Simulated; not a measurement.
Starting structure for N on the 1x1 (111) surface of fcc Al, one in a 2x1 cell, started at the site 'top Al'.

```yaml
crystal:
  lattice:
    - [5.71619, 0.00000, 0.00000]
    - [-1.42905, 2.47518, 0.00000]
    - [0.00000, 0.00000, 26.50000]
  atoms:
    - { symbol: Al, position: [0.16667, 0.66667, 0.36842] }
    - { symbol: Al, position: [0.66667, 0.66667, 0.36842] }
    - { symbol: Al, position: [0.33333, 0.33333, 0.45674] }
    - { symbol: Al, position: [0.83333, 0.33333, 0.45674] }
    - { symbol: Al, position: [0.00000, 0.00000, 0.54326] }
    - { symbol: Al, position: [0.50000, 0.00000, 0.54326] }
    - { symbol: Al, position: [0.16667, 0.66667, 0.63158] }
    - { symbol: Al, position: [0.66667, 0.66667, 0.63158] }
    - { symbol: N, position: [0.16667, 0.66667, 0.70554] }
```

All values below come from PBE (plane waves to 420 eV, PAW).

Slab: 9 atoms, 7.0 Å thick at the start under the adsorbate (thin: gaps and levels are the slab's own); k 6x12x1, smearing 0.1 eV, dipole-corrected; 4 atoms held, the rest relaxed; symmetry of the start imposed; spin-polarised, no spin-orbit, no U, no dispersion correction. Held atoms (counted from 1): 1, 2, 3, 4.

### Question
Which atoms move most when this structure relaxes, how far, and what energy is gained?

### Answer
the energy falls by 4.59 eV. The run ends with a moment of 0.0 μB a cell. At the end it is bonded to 3 Al. In PBE it is, or lies within 0.03 eV of, the lowest of the starts that converged. Moves over a fifth of the largest (Å, atoms counted from 1):

```tsv
atom	Δx	Δy	Δz
N9	-1.41	-0.81	-1.16
Al8	-0.14	-0.08	0.43
```

Path of the relaxation:

```tsv
step	E − E_final (eV)	largest force component (eV/Å)
1	4.590	1.738
3	4.251	0.841
5	3.543	1.876
7	1.712	2.756
10	0.123	0.790
12	0.015	0.280
14	0.002	0.122
16	0.000	0.005
```
